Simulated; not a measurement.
The reference is MgTe in the zinc blende structure (space group F-43m, No. 216; a = 6.438 Å).

The other end (x = 1) is MgSe in the zinc blende structure (space group F-43m, No. 216; a model cell, its experimental status unchecked): 26.16 Å³/atom, gap 2.52 eV; this end may not be an ambient phase.

Computed with PBEsol (PAW; 420 eV plane waves; spin-orbit coupling left out), earlier PAW set.

For the base:

```
Item                   Value
---------------  -----------
Gap character    direct at Γ
Band gap             2.35 eV
Volume per atom     33.36 Å³
```

It is then changed as follows: a fraction x = 0.5 of the Te sites is given to Se, ordered in a cell of 4 atoms (starting symmetry P-4m2) and fully relaxed.

Tabulated Pauling electronegativity and covalent radius: Te 2.10, 1.38 Å; Se 2.55, 1.20 Å.

Starting cell:

```
Mg2TeSe
1.0
    0.00000    -3.09888    -3.09888
    0.00000    -3.09888     3.09888
   -6.19776     0.00000     0.00000
Mg Se Te
2 1 1
Direct
  0.00000   0.00000   0.00000
  0.50000   0.50000   0.50000
  0.50000   0.00000   0.75000
  0.00000   0.50000   0.25000
```

Problem. What happens to the gap character, band gap and volume per atom?

Solution. The gap character (in this cell's own zone, which can be folded) remains direct at Γ; the band gap decreases by 0.454 eV to 1.89 eV; the volume per atom drops by 3.79 Å³ to 29.57 Å³.

These are small ordered cells, not random alloys; other orderings at the same x differ. With Te present, leaving out spin-orbit coupling can change the band edges. Stability against distortions was not tested. This is not the structure that MgSe has at room temperature and ambient pressure. Labels are those of the standard path for the cell's own space group.
